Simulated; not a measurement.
## Pressure series in ZnInGaO4

Start from an ordered model of ZnInGaO₄ (space group R3m, No. 160), with Ga and Zn in separate layers. In the real crystal (R-3m) they share one site at random.

```yaml
crystal:
  lattice:
    - [1.67799, 0.96879, 8.70467]
    - [-1.67799, 0.96879, 8.70467]
    - [0.00000, -1.93758, 8.70467]
  atoms:
    - { symbol: In, position: [0.99692, 0.99692, 0.99692] }
    - { symbol: Ga, position: [0.21295, 0.21295, 0.21295] }
    - { symbol: Zn, position: [0.78119, 0.78119, 0.78119] }
    - { symbol: O, position: [0.13648, 0.13648, 0.13648] }
    - { symbol: O, position: [0.87897, 0.87897, 0.87897] }
    - { symbol: O, position: [0.28877, 0.28877, 0.28877] }
    - { symbol: O, position: [0.70472, 0.70472, 0.70472] }
```

Cell and atoms are relaxed at each pressure.

All numbers come from PBE (plane waves to 420 eV, PAW, scalar-relativistic without spin-orbit coupling), earlier PAW set.

Notes on the quantities. electron mass: principal values.

```
case                           electron mass  lattice parameter a  band gap
----------------  --------------------------  -------------------  --------
base              0.17, 0.19, 0.19 mₑ (at Γ)             335.6 pm   1.11 eV
pressure 0.9 GPa  0.17, 0.19, 0.19 mₑ (at Γ)             335.0 pm   1.14 eV
pressure 2.1 GPa  0.18, 0.19, 0.19 mₑ (at Γ)             334.2 pm   1.17 eV
pressure 9 GPa    0.19, 0.20, 0.21 mₑ (at Γ)             330.0 pm   1.32 eV
```

Load acts through the strain it causes; cell and atoms are relaxed under it. Masses are band curvatures over ±0.01 Å⁻¹ around the edge. Stability against distortions was not tested. No other phases were tried under pressure.

The program is a first-principles code.
